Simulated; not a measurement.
A calculation on ZnS (P3m1, No. 156, 40 atoms in the cell; start mp-557062; a measured phase of this formula has another space group) returned lattice constant a 3.786 Å, lattice parameter c 61.909 Å, cohesive energy 3.30 eV/atom.

Task: Which level of theory produced these numbers?
A) PBEsol
B) r²SCAN
C) LDA
D) PBE

Result: A, PBEsol

The others give: r²SCAN 3.809 Å, 62.295 Å, 3.19 eV/atom; LDA 3.743 Å, 61.235 Å, 3.72 eV/atom; PBE 3.848 Å, 62.915 Å, 2.90 eV/atom.

Unless a cell is named, each level is at its own relaxed cell.

Caveats: the relaxation could not lower the start's symmetry, so the cell can be a saddle point above a distorted one (r²SCAN, LDA, PBE, PBEsol). The program's density-functional and Hartree–Fock values are scalar-relativistic unless marked +SOC, with PAW data made under PBE.

A start named mp-… is a Materials Project structure, which need not be a measured phase.
